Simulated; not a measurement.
Starting structure for the (21-30) surface of hcp Re in its 1x1 cell, outermost plane spacing 0.30 Å in the ideal cut.

```
CELL_PARAMETERS angstrom
      4.48103     0.00000     0.00000
      0.00000     7.34387     0.00000
      0.00000     0.00000    26.50000
ATOMIC_POSITIONS crystal
  Re 0.25000 0.21429 0.30571
  Re 0.75000 0.42857 0.31714
  Re 0.25000 0.85714 0.34000
  Re 0.75000 0.07143 0.35143
  Re 0.25000 0.50000 0.37429
  Re 0.75000 0.71429 0.38571
  Re 0.25000 0.14286 0.40857
  Re 0.75000 0.35714 0.42000
  Re 0.25000 0.78571 0.44286
  Re 0.75000 0.00000 0.45429
  Re 0.25000 0.42857 0.47714
  Re 0.75000 0.64286 0.48857
  Re 0.25000 0.07143 0.51143
  Re 0.75000 0.28571 0.52286
  Re 0.25000 0.71429 0.54571
  Re 0.75000 0.92857 0.55714
  Re 0.25000 0.35714 0.58000
  Re 0.75000 0.57143 0.59143
  Re 0.25000 0.00000 0.61429
  Re 0.75000 0.21429 0.62571
  Re 0.25000 0.64286 0.64857
  Re 0.75000 0.85714 0.66000
  Re 0.25000 0.28571 0.68286
  Re 0.75000 0.50000 0.69429
```

Calculation: PBE (plane waves to 420 eV, PAW).

Set-up: 24 atoms, 10.3 Å thick at the start (thin: gaps and levels are the slab's own); mesh 9x5x1; 0.1 eV smearing; dipole correction on; all atoms relaxed; held to the start's symmetry, so lower structures may exist; no spin, no spin-orbit, no U.

### Question
Which atoms move most when this structure relaxes, how far, and what energy is gained?

### Answer
the energy falls by 1.38 eV. Moves over a fifth of the largest (Å, atoms counted from 1):

| atom | Δx | Δy | Δz |
|---|---|---|---|
| Re2 | 0.00 | -0.17 | 0.11 |
| Re23 | 0.00 | 0.17 | -0.11 |
| Re1 | 0.00 | 0.08 | 0.16 |
| Re24 | 0.00 | -0.08 | -0.16 |
| Re3 | 0.00 | 0.04 | 0.13 |
| Re22 | 0.00 | -0.04 | -0.13 |
| Re6 | 0.00 | 0.04 | -0.09 |
| Re19 | 0.00 | -0.04 | 0.09 |
| Re5 | 0.00 | -0.03 | -0.08 |
| Re20 | 0.00 | 0.03 | 0.08 |
| Re4 | 0.00 | 0.00 | 0.04 |
| Re21 | 0.00 | 0.00 | -0.04 |

Path of the relaxation:

```
step  E − E_final (eV)  largest force component (eV/Å)
----  ----------------  ------------------------------
1                1.377                           2.037
2                0.163                           0.863
3                0.031                           0.205
4                0.001                           0.052
5                0.000                           0.019
```
